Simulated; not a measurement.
HfO2 under a change: Li interstitial (started 2.18 Å from the nearest host atom), symmetric start

Consider a 9-atom supercell of HfO₂ in the fluorite structure (space group Fm-3m, No. 225; a = 5.0445 Å) at its relaxed geometry.

One thing is altered: a neutral Li interstitial (started 2.18 Å from the nearest host atom), symmetric start, atoms relaxed at fixed cell.

Calculations: PBEsol, PAW, 420 eV (no SOC), earlier PAW set. Settings: 8×8×8 k-points, 0.01 eV Fermi–Dirac smearing.

| quantity | base | changed | shift |
|---|---|---|---|
| pressure | 0.0 GPa | 12.9 GPa | +12.9 GPa |
| largest displacement of a host atom from its site in the perfect cell | – | 0.20 Å | – |
| final site of the added atom | – | 8 O at 2.16–2.17 Å (cubic) | – |

Final structure:

```
LiHf3O6
1.0
   -2.52227     2.52227     0.00000
    0.00000    -2.52227     2.52227
    7.56680     5.04453     2.52227
Hf O Li
3 6 1
Cartesian
  0.11567   0.11567   0.11567
  2.52227   0.00000   2.52227
  4.92886   2.40660   2.40660
  1.29985   1.29985   1.29985
  3.79924   1.27697   3.79924
  6.28810   3.76583   3.76583
  3.80096   3.80096   3.80096
 -1.27697   1.24529   1.24529
  1.22242   3.74468   1.22242
  5.04453   5.04453   2.52227
```

The cell is small, so the values are those of an ordered compound at a high defect concentration; dilute-limit values will differ. The mesh was chosen for an insulator and is coarse for the gapless case. The defect started on the symmetric site and kept its symmetry, so it may sit on a saddle. Starting moments died away, wholly or in part, for Li interstitial (started 2.18 Å from the nearest host atom); another magnetic solution may exist. The defect cell is spin-polarised and ends with 0.0 μB. This is not the structure that HfO2 has at room temperature and ambient pressure.
